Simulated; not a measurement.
Results of PBE-D4 (plane waves, PAW) for Ga2Se3 (Cc, No. 9).

Numerical settings: plane-wave cutoff 500 eV, scalar-relativistic PAW data made under PBE.

Computed at the level's own relaxed cell.

Q: Predict the volume per atom.

A: 
- volume per atom: 24.19 Å³/atom

The program is a quantum-chemistry and plane-wave code.
